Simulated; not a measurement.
Tetragonal perovskite PbTiO3

Level of theory: PBEsol (PAW).

Run with plane-wave cutoff 520 eV, 8×8×8 k mesh, perturbation theory, force constants from a 4×4×4 q mesh, no spin polarisation, scalar-relativistic PAW data made under PBE.

Cell: relaxed at this level.

```json
{
  "electronic dielectric constant ε∞ (mean over three axes)": "6.98",
  "dielectric constant ε0 (ions relaxed) (mean over three axes)": "61.7",
  "zero_point_energy": "0.056 eV/atom"
}
```

Measured, for comparison: high-frequency dielectric constant 6.25 (temperature not stated, not corrected to a static lattice, mean; as tabulated in He and Franchini (2017), arXiv:1706.08159). Computed (rounded) less measured: high-frequency dielectric constant +12 %.

Spin–orbit coupling is not included; it can shift volumes and moduli of such heavy elements.

Cost on a shared machine: roughly 90 core-minutes.
